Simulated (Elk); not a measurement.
## Several settings converged on HRh (Fm-3m, 2 atoms in the cell)

```
HRh
1.0
    0.00000     2.02254     2.02254
    2.02254     0.00000     2.02254
    2.02254     2.02254     0.00000
H Rh
1 1
Direct
  0.50000   0.50000   0.50000
  0.00000   0.00000   0.00000
```
Moments meant for the start (each program seeds them in its own way; μB, in the order of the atoms H Rh): 0.0 1.0.

Base method: LDA (PW92), all-electron FP-LAPW, Elk's shipped species files, LAPW+lo basis (Elk).

Base settings: xctype = 3; spinpol = true; rgkmax = 7.5; stype = 3; swidth = 0.00367493 Ha; ngridk = 5 5 5; reducebf = 0.8; gmaxvr = 14 1/bohr; nxoapwlo = 1; rmtscf = 0.89.

**The density cutoff**

The mesh stays at the base's, so the ladder's end is converged at best in this setting alone.

Only quantities that move along the ladder and can be compared are tabulated.

```tsv
gmaxvr	free energy less the last step's (meV/atom)
9.4 1/bohr	5.65
10.3 1/bohr	-0.65
11.9 1/bohr	0.20
13.3 1/bohr	1.12
14 1/bohr	0.92
14.6 1/bohr	0.46
16.9 1/bohr	0.00
```

Coarsest gmaxvr that holds the free energy within 2 meV/atom of the last step, with all finer ones: 10.3 1/bohr; the step before is off by 5.6 meV/atom.

**The setting lmaxapw**

The mesh stays at the base's, so the ladder's end is converged at best in this setting alone.

Only quantities that move along the ladder and can be compared are tabulated.

| lmaxapw | free energy less the last step's (meV/atom) |
|---|---|
| 6 | -10.59 |
| 7 | -3.27 |
| 9 | -0.44 |
| 10 | -0.10 |
| 12 | -0.01 |
| 14 | 0.00 |

Coarsest lmaxapw that holds the free energy within 2 meV/atom of the last step, with all finer ones: 9; the step before is off by 3.3 meV/atom.

On the base run: the starting cell comes from a database of computed structures (which also holds hypothetical and non-ambient phases and stackings), without a prior relaxation at this level. Its lattice was rescaled by up to half a per cent. With one magnetic atom in the cell only a parallel order is possible. Values depend on the basis (sphere radii, cutoffs, local orbitals), which need not be converged. Without a gap this mesh is coarse (it stands for a supercell whose shortest vector is 14 Å).

Left out of this page: 3 runs of the series failed or unconverged.
